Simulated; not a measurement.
SiO2 under a change: pressure 15 GPa

The parent structure is SiO2 as ideal β-quartz, the high-temperature form (space group P6_222, No. 180; a = 5.059 Å, c = 5.541 Å).

Now apply this change: cell and atoms relaxed at a pressure of 15 GPa.

Calculations: r2SCAN (plane waves to 500 eV, PAW, spin-orbit coupling left out). Settings: 8×8×6 k-points, 0.05 eV Fermi–Dirac smearing.

```tsv
quantity	base	changed	shift
volume per atom	13.65 Å³	12.41 Å³	-1.234 Å³
lattice parameter a	5.059 Å	4.850 Å	-0.2096 Å
c/a ratio	1.095	1.131	+0.036
shortest interatomic distance	1.608 Å	1.577 Å	-0.031 Å
enthalpy H = E + PV relative to the base's energy	–	+1.22 eV/atom	–
band gap (an upper bound: an edge found on the path is not a true extremum; the changed cell)	6.30 eV	6.50 eV	+0.20 eV
```

Final structure:

```xyz
9
Lattice="4.8498 0.0000 0.0000 -2.4249 4.2000 0.0000 0.0000 0.0000 5.4847" Properties=species:S:1:pos:R:3 pbc="T T T"
Si    -1.2124     2.1000     3.6565
Si     2.4249     0.0000     0.0000
Si     1.2124     2.1000     1.8282
O      2.4249     2.5250     2.7424
O     -0.9743     3.3625     4.5706
O      1.4506     0.8375     0.9141
O      0.0000     1.6750     2.7424
O      3.3992     0.8375     4.5706
O      0.9743     3.3625     0.9141
```

Cost of the whole job for the changed cell (relaxation, final SCF and bands): roughly 4 core-minutes.

Load acts through the strain it causes; cell and atoms are relaxed under it, within the P6_222 symmetry. That bars the tilting of the SiO4 tetrahedra that leads to α-quartz, the stable form at low temperature, so the shifts are those of the symmetry-held β form and not of ordinary quartz. No phonon test of stability was made. Competing high-pressure phases were not computed.

The program is a quantum-chemistry and plane-wave code.
